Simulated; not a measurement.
Start of a relaxation of (Si)5/(Ge)1 zinc blende (111) superlattice on Si:

```xyz
12
Lattice="3.8679 0.0000 0.0000 -1.9339 3.3497 0.0000 0.0000 0.0000 19.2333" Properties=species:S:1:pos:R:3 pbc="T T T"
Si     0.0000     0.0000     0.0000
Si     0.0000     0.0000     2.3686
Si     0.0000     2.2331     3.1581
Si     0.0000     2.2331     5.5267
Si     1.9339     1.1166     6.3162
Si     1.9339     1.1166     8.6848
Si     0.0000     0.0000     9.4743
Si     0.0000     0.0000    11.8429
Si     0.0000     2.2331    12.6324
Si     0.0000     2.2331    15.0010
Ge     1.9339     1.1166    15.8261
Ge     1.9339     1.1166    18.4082
```

Level of theory: PBE (plane waves to 420 eV, PAW). Scalar-relativistic, without spin–orbit coupling. Its k-point mesh 9×9×2, Fermi–Dirac width 0.01 eV.

Held fixed: cell quantities a, b, angles; free forces relaxed under 0.02 eV/Å.

Question: What does it relax into, and how much energy is released?

Answer: The energy falls by 0.030 eV, and the end has space group P-3m1, which the start had and the run cannot lower.

```xyz
12
Lattice="3.8679 0.0000 0.0000 -1.9339 3.3497 0.0000 0.0000 0.0000 19.1531" Properties=species:S:1:pos:R:3 pbc="T T T"
Si     0.0000     0.0000    -0.0265
Si     0.0000     0.0000     2.3375
Si     0.0000     2.2331     3.1265
Si     0.0000     2.2331     5.4956
Si     1.9339     1.1166     6.2849
Si     1.9339     1.1166     8.6536
Si     0.0000     0.0000     9.4429
Si     0.0000     0.0000    11.8120
Si     0.0000     2.2331    12.6009
Si     0.0000     2.2331    14.9650
Ge     1.9339     1.1166    15.8049
Ge     1.9339     1.1166    18.2866
```
